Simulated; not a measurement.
Start of a relaxation of a bare RuAl wire along [100], square section, 8 atoms a period:

```yaml
crystal:
  lattice:
    - [15.50000, 0.00000, 0.00000]
    - [0.00000, 15.50000, 0.00000]
    - [0.00000, 0.00000, 3.00000]
  atoms:
    - { symbol: Al, position: [0.35484, 0.35484, 0.50000] }
    - { symbol: Al, position: [0.35484, 0.54839, 0.50000] }
    - { symbol: Ru, position: [0.45161, 0.45161, 0.00000] }
    - { symbol: Ru, position: [0.45161, 0.64516, 0.00000] }
    - { symbol: Al, position: [0.54839, 0.35484, 0.50000] }
    - { symbol: Al, position: [0.54839, 0.54839, 0.50000] }
    - { symbol: Ru, position: [0.64516, 0.45161, 0.00000] }
    - { symbol: Ru, position: [0.64516, 0.64516, 0.00000] }
```

All values below come from PBE (plane waves to 420 eV, PAW). Mesh 1×1×20. No spin polarisation, so a magnetic state wasn't tested. Periodic along z alone, with about 11 Å of vacuum beside it. An idealised model, cut from the bulk lattice. Fermi–Dirac width 0.05 eV. Atoms and the period are free.

What does it relax into, and how much energy is released?

The free energy falls by 2.002 eV a period.

```yaml
crystal:
  lattice:
    - [15.50000, 0.00000, 0.00000]
    - [0.00000, 15.50000, 0.00000]
    - [0.00000, 0.00000, 2.62743]
  atoms:
    - { symbol: Al, position: [0.33137, 0.33137, 0.50000] }
    - { symbol: Al, position: [0.36872, 0.56500, 0.50000] }
    - { symbol: Ru, position: [0.42718, 0.42718, 0.00000] }
    - { symbol: Ru, position: [0.47749, 0.66241, 0.00000] }
    - { symbol: Al, position: [0.56500, 0.36872, 0.50000] }
    - { symbol: Al, position: [0.53364, 0.53364, 0.50000] }
    - { symbol: Ru, position: [0.66241, 0.47749, 0.00000] }
    - { symbol: Ru, position: [0.63421, 0.63421, 0.00000] }
```
